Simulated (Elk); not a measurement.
# Short convergence ladders for InP (R3m, 2 atoms in the cell)

```
InP
1.0
    0.00000     2.92619     2.92619
    2.92619     0.00000     2.92619
    2.92619     2.92619     0.00000
In P
1 1
Cartesian
  0.02887   0.02887   0.02887
  1.46310   1.46310   1.46310
```

Base method: LDA (PW92), all-electron FP-LAPW, Elk's shipped species files, default APW+lo basis (Elk).

Base settings: swidth = 0.000734986 Ha; ngridk = 3 3 3; rmtscf = 0.92; maxscl = 100.

Core times come from one kind of shared machine, to one figure; runs under 30 s give none.

**Shifted k-point meshes**

In this ladder: vkloff = 0.5 0.5 0.5.

Only quantities that move along the ladder and can be compared are tabulated.

| ngridk | free energy less the last step's (meV/atom) | core time / last (rough) |
|---|---|---|
| 2 2 2 | 49.21 | – |
| 3 3 3 | 4.46 | – |
| 4 4 4 | -0.36 | – |
| 5 5 5 | 0.19 | – |
| 6 6 6 | -0.23 | – |
| 7 7 7 | -0.04 | 0.3 |
| 8 8 8 | -0.47 | 0.4 |
| 10 10 10 | -0.14 | 0.6 |
| 11 11 11 | 0.00 | 1 |

Coarsest ngridk that holds the free energy within 1 meV/atom of the last step, with all finer ones: 4 4 4; the step before is off by 4.5 meV/atom.

**The width of Fermi-Dirac smearing**

The mesh stays at the base's, so the ladder's end is converged at best in this setting alone.

Narrow widths need finer meshes than wide ones, so the last steps can hold mesh noise.

Only quantities that move along the ladder and can be compared are tabulated; pressure and forces are left out, as mesh noise rules them at narrow widths.

```csv
swidth,free energy less the last step's (meV/atom),energy extrapolated to zero width less the last step's (meV/atom)
0.0367493 Ha,-562.32,114.55
0.0183747 Ha,-90.75,36.69
0.00734986 Ha,-6.50,0.67
0.00367493 Ha,0.00,0.00
```

Widest swidth that holds the energy extrapolated to zero width within 2 meV/atom of the last step, with all finer ones: 0.00734986 Ha; the step before is off by 37 meV/atom.

Widest swidth that holds the free energy within 5 meV/atom: not settled: the last two steps still differ by 6.5 meV/atom, over half the tolerance, so the ladder does not show it.

On the base run: the starting cell has typed, rounded lattice constants, without a prior relaxation at this level. Its lattice was rescaled by up to half a per cent. One atom was moved a little off its site on purpose. Values depend on the basis (sphere radii, cutoffs, local orbitals), which need not be converged.
